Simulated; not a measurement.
Terminations of the (210) face of zinc-blende GaP against the chemical potential of P. Δμ(P) runs from -0.86 eV (Ga-rich) to 0 (P-rich), a span set by the bulk's formation energy; reservoirs: alpha gallium, black phosphorus. Values are surface energies in J/m², without vibrational terms. Labels give the top and bottom planes. The slabs were relaxed in 1×1 surface cells, so reconstructions with larger cells are left out, as are other terminations than these.

Computed with PBE (plane waves to 420 eV, PAW).

```json
[
 {"Δμ(P) (eV)": "-0.86", "P / P (excess 1 P)": "1.36", "Ga / Ga (excess 1 Ga)": "1.08"},
 {"Δμ(P) (eV)": "-0.69", "P / P (excess 1 P)": "1.32", "Ga / Ga (excess 1 Ga)": "1.12"},
 {"Δμ(P) (eV)": "-0.52", "P / P (excess 1 P)": "1.28", "Ga / Ga (excess 1 Ga)": "1.16"},
 {"Δμ(P) (eV)": "-0.35", "P / P (excess 1 P)": "1.24", "Ga / Ga (excess 1 Ga)": "1.20"},
 {"Δμ(P) (eV)": "-0.17", "P / P (excess 1 P)": "1.20", "Ga / Ga (excess 1 Ga)": "1.24"},
 {"Δμ(P) (eV)": "0.00", "P / P (excess 1 P)": "1.15", "Ga / Ga (excess 1 Ga)": "1.28"}
]
```
